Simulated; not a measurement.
Consider this model of amorphous Al$_{48}$O$_{72}$.

```xyz
120
Lattice="10.8112 0.0163 0.1692 0.0163 10.6611 -0.0118 0.1692 -0.0118 10.7110" Properties=species:S:1:pos:R:3 pbc="T T T"
Al     5.8688     6.0774     9.0791
Al     2.6687     3.6138     4.2593
Al     5.8454     0.4431     8.8892
Al     5.7050     4.2740     5.5408
Al     8.3350     6.9066     7.1651
Al     8.6624     1.4246     9.3689
Al     8.3381     7.3966    10.4295
Al     5.6487     7.5543     5.8908
Al     2.8029     6.7949     9.5043
Al     0.6227     5.1537     5.5106
Al     2.0085     2.5659     1.6355
Al     3.3262     6.0143     6.5244
Al     5.4178     4.4894     2.7629
Al     3.3338     1.1056     9.8386
Al     9.3519     3.0594     1.1233
Al     3.7079     1.8261     6.7470
Al     4.1597     8.7408    10.2013
Al     2.5829     0.6492     4.4425
Al     9.9598     9.2944     8.8172
Al     6.3512     3.0604     7.8321
Al     0.4402     0.5332    10.4675
Al     8.2065     3.2863     3.9036
Al     0.3568     8.1071     6.2371
Al     1.0953     2.9110     7.8969
Al     2.8169     9.1876     1.7464
Al     8.2205     6.1351     4.0632
Al     5.4735     7.4995     2.5649
Al     3.7298     9.3683     7.2173
Al     0.6668     7.5670     3.2614
Al     7.7476     0.7109     3.1230
Al     2.7829     5.9215     1.7301
Al    10.9210     5.5579     8.4208
Al     8.4609     8.7500     4.9580
Al    10.8507    10.6171     2.7697
Al     8.9129     4.1342     6.7422
Al     6.1484     0.1980     5.8221
Al    10.8316     2.1494     5.3110
Al     8.2995     4.4591     9.8765
Al     0.5796     4.9581     0.0771
Al     3.4748     4.0376     9.3751
Al     0.2015     4.7121     2.8259
Al     0.4366     7.8920     0.3641
Al     6.2171     2.0631     0.6000
Al     1.1754     0.1465     7.4500
Al     3.1092     8.2855     4.3885
Al     6.2130     9.9022     0.6159
Al     8.5887     8.3505     2.1189
Al     4.9922     1.9658     3.4855
O      6.3477     0.5511     1.8932
O      5.3491     2.9547     1.9127
O      9.1425     2.8091     5.4169
O      5.3807     4.2935     9.0149
O      4.6901     5.9272     2.0889
O      8.1198     3.0148     8.6320
O      7.3430     7.4145     5.2994
O     10.8575     4.0741     7.0163
O      6.7999     2.0289     4.0554
O      0.8935     0.9291     1.3955
O      5.6592     9.5628     9.7102
O      0.3696     3.5159     1.4158
O      7.2444     7.1878     2.7026
O      2.8797     2.6358    10.7081
O      0.7743     6.1350     1.5521
O      1.5435     0.8534     9.0903
O      2.7608     5.2265    10.6924
O      2.5935     7.3724     2.8879
O      4.6391     6.9764     9.9259
O      9.0452     5.6788     5.7512
O      3.0547     1.8545     3.0214
O      0.5574     0.6897     4.1622
O      4.9177     7.9571     4.1805
O      7.5415    10.2736     4.7258
O      3.1696    10.3243     0.2577
O      0.6726     6.4815     6.8207
O      2.5276     2.2210     5.4398
O      4.8087     8.7649     1.4235
O      0.4135     1.6101     6.8407
O      6.5723     6.9242     7.6585
O      6.8224     4.7234     3.9775
O      0.6006     9.1832     7.5907
O      6.5862     1.1134     7.3933
O      4.9897     3.0214     6.6481
O      4.9783     5.8396     5.9186
O      0.7342     8.9703     2.0467
O      9.5256     7.4417     0.8919
O      4.6723     0.8522     4.9593
O      9.4294     0.2113     8.4330
O      9.3957     8.3741     6.3978
O      2.4241     4.9674     5.4668
O     10.8571     9.4787    10.4006
O      2.3728     7.8886     0.3832
O      8.9015     7.9003     8.8406
O      7.5757     3.2393     0.4690
O      2.8707     2.8232     8.0775
O      0.8056     6.6209     9.6199
O      1.1965     8.4307     4.7582
O      3.0889     5.5733     8.2035
O      8.8851     2.1207     2.6478
O      7.2727     0.7012    10.1860
O      2.9812     9.8568     3.4387
O      5.4469     9.3245     6.5273
O      7.5071     8.7620     0.6867
O      9.1630     4.7250     3.1654
O      9.4342     7.8233     3.6968
O      4.0979     0.4543     8.1096
O      4.5534     3.7066     4.1748
O      3.3536     7.8050     6.1674
O      5.1302     1.7371     9.9773
O      3.1631     8.5403     8.6790
O      2.4439     4.3177     2.5630
O      0.8443     4.1127     9.1584
O      9.0888     5.3809     8.2661
O      0.4369     6.0139     4.0165
O      7.3135     5.9581    10.1839
O      9.9327     1.7527    10.5893
O      0.6872     3.5530     4.2524
O      9.0776    10.1450     2.5887
O      7.1300     4.1231     6.6205
O      2.5592    10.5023     6.2797
O      9.5678     4.6653     0.1738
```

Computed with PBE, scalar-relativistic without spin-orbit coupling (plane waves to 420 eV, PAW).

Preparation: random packing, a CHGNet melt and quench, and a DFT relaxation. O atoms were pushed apart under 1.9 Å during the dynamics, to hinder bonds among them. The hot cell started wider than the set density and was brought back towards it in steps. It is the lowest in DFT energy of 8 quenches. It is a model cell: composition and starting density were chosen by hand, and all elements were melted together. No dispersion term was used. Its density started from a set value of 3.32 and ended at 3.29 g/cm³. The simulated quench (nominally 140 K/ps over its main leg) is rapid and tends to freeze in more defects than a deposited or slowly cooled glass has. One small periodic cell is one sample of the glass; other quenches scatter about these values. Volume and shape were free in the relaxation.

Cut-offs for bonds: Al-Al 2.66 Å, Al-O 2.34 Å, O-O 1.58 Å. Two cations that share two anions don't count as bonded, nor two that share one unless they lie closer than Al-Al 2.59 Å.

### Question
Give the coordination numbers, mean bond lengths and angles.

### Answer

```yaml
Mean coordination of Al by anions: 4.96 (15 with 4, 20 with 5, 13 with 6)
Mean coordination of O: 3.31 (1 with 2, 49 with 3, 21 with 4, 1 with 5)
Mean Al-O bond: 1.889 Å (spread 0.114 Å, 238 counted)
Bond angle at Al: mean 106.3°, spread 26.4°
Bond angle at O: mean 112.5°, spread 17.7°
```

### Question
List the pairs of like atoms that count as bonded by the rules above.

### Answer
There are none by these rules.
